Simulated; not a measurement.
# ZnCu2SnSe4 under a change: Se → Br

The parent structure is ZnCu$_{2}$SnSe$_{4}$ (space group I-4, No. 82; a = 5.6992 Å, c = 11.3825 Å).

Modification: full substitution Se → Br, then cell and atoms are relaxed.

Computed with r2SCAN, PAW, 500 eV (spin-orbit coupling left out). k-mesh 7×7×7 (Γ-centred); smearing 0.05 eV (Fermi–Dirac), for the changed cell.

| quantity | base | changed | shift |
|---|---|---|---|
| volume per atom | 23.11 Å³ | 30.06 Å³ | +6.957 Å³ |
| density | 5.63 g/cm³ | 4.36 g/cm³ | -1.277 g/cm³ |
| c/a ratio | 1.997 | 1.456 | -0.541 |
| space group | I-4 (No. 82) | I-4 (No. 82) | – |
| shortest interatomic distance | 2.411 Å | 2.428 Å | +0.017 Å |
| band gap (uncertain: the Fermi level lies in a band; the base alone) | 0.08 eV | 0.30 eV | +0.225 eV |

Cost of the whole job for the changed cell (relaxation, final SCF and bands): very roughly 30 core-minutes.

Whether these cells are dynamically stable was not tested. As relaxed here, ZnCu2SnBr4 is a hypothetical phase, not in the database extracts checked. No Hubbard U is applied. All final runs are without spin polarisation. ZnCu2SnBr4 changed shape or symmetry markedly on relaxing and may have left the parent's structure type. A zero or small gap of ZnCu2SnSe4 can be the functional's error rather than a property of the material.
